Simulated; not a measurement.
Start from NaCl in the rock salt structure (space group Fm-3m, No. 225; a = 5.696 Å). Axes: x, y, z lie along the cube axes.

Computed with PBE (PAW, scalar-relativistic without spin-orbit coupling).

Strains are applied to the cell and any free atomic positions relax; under biaxial strain the out-of-plane vector relaxes too.

One change was made to it. Results:

```csv
quantity,base,after
band gap,5.00 eV,5.12 eV
"valence-band top at Γ (three highest levels, from the VBM)","0.00, 0.00, 0.00 eV","0.00, -0.03, -0.03 eV"
```

**Question.** Name the change that was made.
(A) biaxial strain −1.50 %, plane normal [001], relaxed out of plane
(B) biaxial strain −0.50 %, plane normal [001], relaxed out of plane
(C) biaxial strain −2.50 %, plane normal [001], relaxed out of plane

**Answer.** C, biaxial strain −2.50 %, plane normal [001], relaxed out of plane. For comparison, the band gap in the other runs: biaxial strain −0.50 %, plane normal [001], relaxed out of plane gives 5.02 eV; biaxial strain −1.50 %, plane normal [001], relaxed out of plane gives 5.07 eV.

Stability against distortions was not tested.
